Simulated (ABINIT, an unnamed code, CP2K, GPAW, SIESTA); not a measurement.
One structure in several programs: Li3N (P6/mmm, 4 atoms in the cell)

Band-structure calculation.

```yaml
crystal:
  lattice:
    - [3.57255, 0.00000, 0.00000]
    - [-1.78628, 3.09392, 0.00000]
    - [0.00000, 0.00000, 3.81494]
  atoms:
    - { symbol: Li, position: [0.00000, 0.00000, 0.50000] }
    - { symbol: Li, position: [0.33333, 0.66667, 0.00000] }
    - { symbol: Li, position: [0.66667, 0.33333, 0.00000] }
    - { symbol: N, position: [0.00000, 0.00000, 0.00000] }
```

Shared settings, as the unnamed code writes them: kpoints.mp_grid.grid = 6 6 5; scf.occupations.method = fixed. Potentials and cutoffs stand in the table.

```tsv
code	model	gap along the path (eV)	smallest direct gap (eV)	cutoff
ABINIT	PBE, PAW (JTH v2.0 PBE PAW)	1.14	1.39	26 Ha
CP2K	PBE, GPW, DZVP-MOLOPT-SR-GTH basis, GTH-PBE potentials (GTH_POTENTIALS)	1.13	1.48	grid 400 Ry
SIESTA	GGA PBE, numerical atomic orbitals TZP, PseudoDojo PBE standard norm-conserving potentials (rewritten from UPF to PSML)	1.19	1.43	grid 400 Ry
GPAW	PBE, GPAW PAW datasets PBE (gpaw-data 1.0.1)	1.12	1.37	900 eV
unnamed code	PBE, PAW files	1.15	1.39	30.9 Ry
```

The spread over the programs that give each value: gap along the path within 0.07 eV; smallest direct gap within 0.11 eV.

CP2K and SIESTA use small atom-centred bases, whose incompleteness enters pressures, forces and empty levels differently from a plane-wave cutoff.

The starting cell comes from a database of computed structures (which also holds hypothetical and non-ambient phases and stackings), without a prior relaxation at this level. Its lattice was rescaled by a random factor within 2.5 % of one.

Left out of this page: Quantum ESPRESSO and FLEUR (not drawn, or without a comparable value).

Keys are those of the unnamed code.
